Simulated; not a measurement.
Consider the adsorption energy of NH3 on slab B, per molecule. Reaction: cell B + NH3 (gas) → cell A. The sign is products less reactants.

Cell A: a slab of TiSi2 (Fddd) cut along (001), 28 atoms, oblique cell of 9.57 × 4.78 Å (39.8 Å²), symmetry P1 within 0.02 Å, 9.3 Å thick under 16 Å of vacuum, in-plane vectors held at the crystal's; planes from bottom to top: Ti2Si4 × 4 | H3N, its two faces unlike (dipole correction applied); added, foreign or displaced atoms, above the top plane: NH3 bound through N to 1 Ti at 2.27 Å; against B it holds NH3 more, on a cell with six atoms a plane; spin state with PBE: run without spin, k-point mesh 4×7×1.
```yaml
crystal:
  lattice:
    - [9.56661, 0.00000, 0.00000]
    - [-2.36741, 4.15637, 0.00000]
    - [0.00000, 0.00000, 25.06797]
  atoms:
    - { symbol: Si, position: [0.09324, 0.88041, 0.57286] }
    - { symbol: Si, position: [0.43189, 0.19310, 0.57791] }
    - { symbol: Si, position: [0.42711, 0.68402, 0.31601] }
    - { symbol: Si, position: [0.09805, 0.38586, 0.31978] }
    - { symbol: Si, position: [0.33609, 0.34594, 0.40215] }
    - { symbol: Si, position: [0.17128, 0.66642, 0.40602] }
    - { symbol: Si, position: [0.17257, 0.16914, 0.48814] }
    - { symbol: Si, position: [0.33535, 0.84235, 0.49282] }
    - { symbol: Ti, position: [0.24958, 0.50421, 0.57826] }
    - { symbol: Ti, position: [0.24807, 0.00644, 0.31928] }
    - { symbol: Ti, position: [0.00150, 0.99345, 0.40042] }
    - { symbol: Ti, position: [0.00061, 0.49407, 0.49265] }
    - { symbol: Si, position: [0.57784, 0.81053, 0.57633] }
    - { symbol: Si, position: [0.89920, 0.10394, 0.57395] }
    - { symbol: Si, position: [0.90276, 0.60132, 0.31944] }
    - { symbol: Si, position: [0.57485, 0.30168, 0.31608] }
    - { symbol: Si, position: [0.83166, 0.31916, 0.40536] }
    - { symbol: Si, position: [0.66470, 0.64061, 0.40204] }
    - { symbol: Si, position: [0.66525, 0.14037, 0.49080] }
    - { symbol: Si, position: [0.83251, 0.82279, 0.48752] }
    - { symbol: Ti, position: [0.75508, 0.48148, 0.57347] }
    - { symbol: Ti, position: [0.75377, 0.97893, 0.31912] }
    - { symbol: Ti, position: [0.49991, 0.99244, 0.40491] }
    - { symbol: Ti, position: [0.50123, 0.49256, 0.48862] }
    - { symbol: N, position: [0.24289, 0.53166, 0.66850] }
    - { symbol: H, position: [0.32010, 0.76423, 0.67965] }
    - { symbol: H, position: [0.28238, 0.38819, 0.68515] }
    - { symbol: H, position: [0.13054, 0.46468, 0.68277] }
```

Cell B: a slab of TiSi2 (Fddd) cut along (001), 24 atoms, oblique cell of 9.57 × 4.78 Å (39.8 Å²), symmetry P2/c within 0.02 Å, 6.4 Å thick under 16 Å of vacuum, in-plane vectors held at the crystal's; planes from bottom to top: Ti2Si4 × 4; all atoms within 0.5 Å of the crystal's sites, so no reconstruction; relaxed within this symmetry, with the cell's two halves alike, so it could not buckle as the slab in A does down to its bottom plane, and part of the adsorption energy may come from that buckling; spin state with PBE: run without spin, k-point mesh 4×7×1.
```yaml
crystal:
  lattice:
    - [9.56661, 0.00000, 0.00000]
    - [-2.36741, 4.15637, 0.00000]
    - [0.00000, 0.00000, 22.41936]
  atoms:
    - { symbol: Si, position: [0.08791, 0.86199, 0.64334] }
    - { symbol: Si, position: [0.41209, 0.13801, 0.64334] }
    - { symbol: Si, position: [0.41209, 0.63801, 0.35666] }
    - { symbol: Si, position: [0.08791, 0.36199, 0.35666] }
    - { symbol: Si, position: [0.33279, 0.34079, 0.45250] }
    - { symbol: Si, position: [0.16721, 0.65921, 0.45250] }
    - { symbol: Si, position: [0.16721, 0.15921, 0.54750] }
    - { symbol: Si, position: [0.33279, 0.84079, 0.54750] }
    - { symbol: Ti, position: [0.25000, 0.50000, 0.64236] }
    - { symbol: Ti, position: [0.25000, 0.00000, 0.35764] }
    - { symbol: Ti, position: [0.00000, 0.00000, 0.44988] }
    - { symbol: Ti, position: [0.00000, 0.50000, 0.55012] }
    - { symbol: Si, position: [0.58791, 0.86199, 0.64334] }
    - { symbol: Si, position: [0.91209, 0.13801, 0.64334] }
    - { symbol: Si, position: [0.91209, 0.63801, 0.35666] }
    - { symbol: Si, position: [0.58791, 0.36199, 0.35666] }
    - { symbol: Si, position: [0.83279, 0.34079, 0.45250] }
    - { symbol: Si, position: [0.66721, 0.65921, 0.45250] }
    - { symbol: Si, position: [0.66721, 0.15921, 0.54750] }
    - { symbol: Si, position: [0.83279, 0.84079, 0.54750] }
    - { symbol: Ti, position: [0.75000, 0.50000, 0.64236] }
    - { symbol: Ti, position: [0.75000, 0.00000, 0.35764] }
    - { symbol: Ti, position: [0.50000, 0.00000, 0.44988] }
    - { symbol: Ti, position: [0.50000, 0.50000, 0.55012] }
```

Reference: an isolated NH3 molecule (singlet) in a box of 13 × 12 × 12 Å.

Computed with an electronic-structure code (plane waves, PAW), its PAW set soft_1, cutoff 420 eV. The structures are at rest with PBE, within the held lattices. Neutral cells; Fermi-Dirac smearing of at most 0.05 eV in the solids, energies taken to zero width. Larger cells are relaxed from a start prepared with the learned potential CHGNet till forces fall under 0.03 eV/Å, which some starts already meet. A dispersion term (D3(BJ), or D4 for r2SCAN) was computed beside these levels and is taken off wherever the name lacks it. Space groups of crystals are read within 0.01 Å. Nuclei at rest; no vibrational terms. No structure search was made; lower ones may exist. Values are for these cell sizes.

### Question
What value does PBE give?

### Answer
-1.05 eV, for cell B + NH3 (gas) → cell A.

The program is an electronic-structure code.
